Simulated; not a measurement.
Consider a 16-atom cell of (Mo,W)N started in the WC type structure, site fractions Mo 0.500, W 0.500, short-range order 0.00 in the first shell of the mixed sites (0 is random, a negative value favours unlike neighbours), space group C2 at the end. Its start:…

```
CELL_PARAMETERS angstrom
     -2.87446     4.97893    -0.00007
     -2.87446    -4.97893    -0.00007
      2.87459     0.00000     5.77778
ATOMIC_POSITIONS crystal
  W  0.99793 0.49960 0.99619
  W  0.24998 0.75001 0.50000
  Mo 0.49978 0.50022 0.00000
  Mo 0.74911 0.74836 0.49762
  W  0.00145 0.99855 0.00000
  Mo 0.25164 0.25089 0.50238
  W  0.50040 0.00207 0.00382
  Mo 0.74968 0.25032 0.50000
  N  0.95894 0.29368 0.24500
  N  0.20896 0.54617 0.74995
  N  0.45451 0.28743 0.24769
  N  0.71257 0.54549 0.75231
  N  0.96320 0.79165 0.24903
  N  0.20835 0.03680 0.75097
  N  0.45383 0.79104 0.25005
  N  0.70632 0.04106 0.75500
```

The mixing enthalpy is taken against the end members in the WC type type (which need not be the stable form of MoN and WN), relaxed in the same cell and mesh. The end members were held in the ideal P-6m2 symmetry, while the alloy was free to distort within C2, so any energy that the end members would gain by distorting is left out.

Calculation: PBE (plane waves to 420 eV, PAW). Scalar-relativistic, without spin–orbit coupling; the runs are not spin-polarised. Its k-point mesh 7×7×6, Fermi–Dirac width 0.05 eV.

```csv
end member,weight,volume per atom (Å³)
MoN,0.500,10.18
WN,0.500,10.34
```

Predict the alloy's volume, bond lengths and mixing enthalpy.

The volume per atom comes out as 10.29 Å³, the N–W bonds is 2.176 Å on average, from 2.135 to 2.223 (24) and the Mo–N bonds is 2.218 Å on average, from 2.152 to 2.276 (24). The mixing enthalpy per site of the mixed sublattice is -33 meV. The departure of the mean lattice parameter from Vegard's line is under 0.15 %, inside the noise of the relaxations.
